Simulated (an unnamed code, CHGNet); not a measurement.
# Ladder of methods for the enthalpy of formation of antifluorite Na₂Te

Reference value: -1.156 ± 0.09 eV/atom (measured, 298 K, copied from a table, unchecked, not corrected to a static lattice; as tabulated in Wang et al. (2021), doi:10.1038/s41598-021-94550-5).

| level (code) | value (eV/atom) | difference (eV/atom) |
|---|---|---|
| CHGNet-r²SCAN | -1.131 | +0.025 |
| LDA (unnamed code) | -0.928 | +0.228 |
| PBE (unnamed code) | -0.939 | +0.217 |
| revPBE (unnamed code) | -0.953 | +0.203 |
| RPBE (unnamed code) | -0.947 | +0.209 |
| PBE-D3(BJ) (unnamed code) | -0.927 | +0.229 |
| PBEsol-D3(BJ) (unnamed code) | -0.900 | +0.256 |
| rVV10 (unnamed code) | -0.948 | +0.208 |
| r²SCAN (unnamed code) | -1.128 | +0.028 |
| r²SCAN-D4 (unnamed code) | -1.112 | +0.044 |
| PBE0 (unnamed code) | -1.081 | +0.075 |
| r²SCAN0 (unnamed code) | -1.199 | -0.043 |

Once the reference is moved by up to 0.173 eV/atom (a margin picked here for doubts on the reference and the settings, and for temperature and zero-point motion) and values within 0.010 eV/atom count as equal, the nearest can be CHGNet-r²SCAN (+0.025 eV/atom), r²SCAN (+0.028 eV/atom), r²SCAN0 (-0.043 eV/atom), r²SCAN-D4 (+0.044 eV/atom), PBE0 (+0.075 eV/atom), revPBE (+0.203 eV/atom), rVV10 (+0.208 eV/atom) or RPBE (+0.209 eV/atom). Within the reference's own bar: CHGNet-r²SCAN, r²SCAN, r²SCAN-D4, PBE0, r²SCAN0.

The measured value isn't corrected to a static lattice, so vibrations enter the comparison.  Density-functional levels without +SOC have no spin–orbit coupling, which shifts binding energies of heavy elements. revPBE, RPBE, r²SCAN: an element that serves as reference has a cell well above its measured volume. Each level is taken at its own relaxed cell. Cutoffs and k meshes differ between the levels. The unnamed code's density-functional and Hartree–Fock values are scalar-relativistic unless marked +SOC, with PAW data made under PBE.

Machine-learned potentials (CHGNet-r²SCAN) are trained on DFT data: a solid inside that data is no test of them.

Differences are worked out from the printed values.

The unnamed code is a first-principles code.
